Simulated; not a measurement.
# Step by step: energy of one form of PbI2 over another

Subject: the energy of one form of PbI2 over another. The value is E(A) − E(B), in meV per atom.

A: PbI2 (P6₃mc), 6 atoms in the cell.
```xyz
6
Lattice="4.5539 0.0000 0.0000 -2.2770 3.9438 0.0000 0.0000 0.0000 14.0213" Properties=species:S:1:pos:R:3 pbc="T T T"
Pb     2.2770     1.3146     7.0103
Pb     0.0000     2.6292    -0.0003
I      2.2770     1.3146    12.1286
I      0.0000     2.6292     5.1179
I      0.0000     0.0000     1.8930
I      0.0000     0.0000     8.9037
```

B: PbI2 (CdI2 type, P-3m1), 3 atoms in the cell. Conventional cell: a = b = 4.5585 Å, c = 6.9728 Å, α = β = 90.00°, γ = 120.00°.

Method: PAW, neutral cells at 0 K with nuclei at rest, on structures from PBE+D3(BJ). The program runs with its default PAW set. Other levels take these structures. The lattices are those relaxed with PBE+D3(BJ), so at other levels the solids can be strained, which adds to the spread. The runs are scalar-relativistic, without spin-orbit coupling.

Total energies of the cells in eV, at zero smearing width. They compare only within one column; the weights balance every element.

```
cell                 atoms  weight    PBE+D3(BJ)           LDA
-------------------  -----  ------  ------------  ------------
A: PbI2 (P6₃mc)          6      +1  -53870.19694  -52631.58264
B: PbI2 (CdI2 type)      3      −2  -26935.10036  -26315.79416
```

PBE+D3(BJ): (-53870.19694) − 2 × (-26935.10036) = 0.004 eV; dividing by 6 atoms gives 1 meV/atom.

LDA: (-52631.58264) − 2 × (-26315.79416) = 0.006 eV; dividing by 6 atoms gives 1 meV/atom.
